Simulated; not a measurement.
Input and output of a self-consistent single point for GaP (R3m, 2 atoms in the cell) (unnamed code).

Method: PBE (plane waves, PAW; the unnamed code).

The change in words: lattice scaled by 0.98; basis.ecutrho_ratio: default → 6. Reference geometry:
```xyz
2
Lattice="0.0000 2.7332 2.7332 2.7332 0.0000 2.7332 2.7332 2.7332 0.0000" Properties=species:S:1:pos:R:3 pbc="T T T"
Ga     0.0289     0.0289     0.0289
P      1.3666     1.3666     1.3666
```

Reference input (self-consistent single point, DFT, PBE, plane waves, default PAW files): basis.ecutwfc = 420 eV; kpoints.mp_grid.grid = 8 8 8; hamiltonian.xc = pbe; hamiltonian.pseudopotentials = {kind: paw} (the program's default PAW files); scf.occupations.method = fermi_dirac; scf.occupations.width = 0.02 eV. This run's input differs from it in these lines:

Unnamed-code input:
```diff
@@ -2,10 +2,11 @@
   lattice:
-    - [0.000000, 2.733175, 2.733175]
-    - [2.733175, 0.000000, 2.733175]
-    - [2.733175, 2.733175, 0.000000]
+    - [0.000000, 2.678512, 2.678512]
+    - [2.678512, 0.000000, 2.678512]
+    - [2.678512, 2.678512, 0.000000]
   atoms:
-    - { symbol: Ga, position_ang: [0.028868, 0.028868, 0.028868] }
-    - { symbol: P, position_ang: [1.366588, 1.366588, 1.366588] }
+    - { symbol: Ga, position_ang: [0.028290, 0.028290, 0.028290] }
+    - { symbol: P, position_ang: [1.339256, 1.339256, 1.339256] }
 basis:
   ecutwfc: 420.0 eV
+  ecutrho_ratio: 6
 kpoints:
```

Output (repeated stretches shortened):

```
SCF iter   1: F=—  HF=-4539.471391 eV  |F-HF|=—  |Δ(HF+E_count)|=         —  Δρ=1.55e-3  dr2=1.17e-3  ethr=1.77e-3  ⟨swp⟩=6.4  Hψ=5744  notcnv=0
all-band conjugate gradients solve this SCF's bands
preconditioner: auto → none
SCF iter   2: F=—  HF=-4539.470359 eV  |F-HF|=—  |Δ(HF+E_count)|=   1.03e-3  Δρ=1.52e-3  dr2=5.36e-4  ethr=6.49e-6  ⟨swp⟩=2.6  Hψ=2257  notcnv=0
SCF iter   3: F=—  HF=-4539.470109 eV  |F-HF|=—  |Δ(HF+E_count)|=   2.50e-4  Δρ=5.93e-4  dr2=7.56e-5  ethr=2.98e-6  ⟨swp⟩=2.0  Hψ=1649  notcnv=0
SCF iter   4: F=—  HF=-4539.470142 eV  |F-HF|=—  |Δ(HF+E_count)|=   3.32e-5  Δρ=1.73e-4  dr2=6.83e-6  ethr=4.20e-7  ⟨swp⟩=2.0  Hψ=1454  notcnv=0
SCF iter   5: F=—  HF=-4539.470139 eV  |F-HF|=—  |Δ(HF+E_count)|=   2.84e-6  Δρ=3.38e-5  dr2=5.24e-7  ethr=3.79e-8  ⟨swp⟩=2.0  Hψ=1397  notcnv=0
SCF iter   6: F=—  HF=-4539.470140 eV  |F-HF|=—  |Δ(HF+E_count)|=   3.32e-7  Δρ=2.58e-5  dr2=1.27e-7  ethr=5.56e-10  ⟨swp⟩=7.0  Hψ=4400  notcnv=0
SCF iter   7: F=-4539.470140 eV  HF=-4539.470140 eV  |F-HF|=6.33e-9  |Δ(HF+E_count)|=   2.55e-8  Δρ=5.95e-6  dr2=6.22e-9  ethr=5.56e-10  ⟨swp⟩=4.8  Hψ=3271  notcnv=0
SCF 1 converged in 7 iterations: F = -4539.470140 eV  dr2 = 6.22e-9
Free energy (F): -4539.470140 eV
Internal energy: -4539.470140 eV  (E = F + TS)
E sigma→0 (E₀):  -4539.470140 eV
Fermi energy:    8.554037 eV
--- Forces (eV/Å), atoms counted from 1 ---
  atom   1  Ga    -0.35334292    -0.35334292    -0.35334292
  atom   2  P      0.35334048     0.35334048     0.35334048
--- Stress (GPa, compression-positive) ---
        7.718663       1.286070       1.286070
        1.286070       7.718663       1.286070
        1.286070       1.286070       7.718663
  P = ⅓ Tr σ = 7.7187 GPa (77.187 kbar)
  The stress holds the Pulay correction. Without it, at fixed plane waves, as pw.x and ABINIT print it: P = 7.6721 GPa
```

The run converged in 7 iterations. Against the reference run the free energy rises by 34.7 meV/atom, the pressure goes from 1.84 to 7.72 GPa, the largest force goes from 0.538 to 0.612 eV/Å and the gap on the mesh goes from 1.527 to 1.427 eV.

The starting cell has typed, rounded lattice constants, without a prior relaxation at this level. Its lattice was rescaled by up to half a per cent. One atom was moved a little off its site on purpose. For this run, on top of that: lattice scaled by 0.98. The unnamed code's pressure includes its estimate of the finite-basis (Pulay) stress.
